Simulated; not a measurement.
A stack in vacuum: 2 layers of germanene, started at antiparallel, no shift (facing Ge atop Ge, held by symmetry; germanene a predicted or substrate-bound sheet, here free).

Methods: PBE+D3(BJ) (plane waves to 420 eV, PAW); PBE (plane waves to 420 eV, PAW); r2SCAN (plane waves to 500 eV, PAW). Geometries and values that name no level are of the first. Scalar-relativistic, without spin–orbit coupling. Its k-point mesh 12×12×1, Fermi–Dirac width 0.05 eV. A dipole correction is on.

### Question
Predict its spacing and binding.

### Answer
| Item | Value |
|---|---|
| gap between facing atomic planes | 2.61 Å |
| step of the vacuum level across the stack (top less bottom) | 0.00 eV |
| interaction energy of the frozen layers | -35.0 meV/Å² |
| interaction energy without the D3 term at this geometry | -17.7 meV/Å² |
| interaction energy at r2SCAN, without a dispersion term, at this geometry | -26.7 meV/Å² |
| spacing and interaction energy when relaxed at plain PBE | 2.6 Å and -18.8 meV/Å² |
| work functions of the lower and upper faces | 4.73 and 4.73 eV |
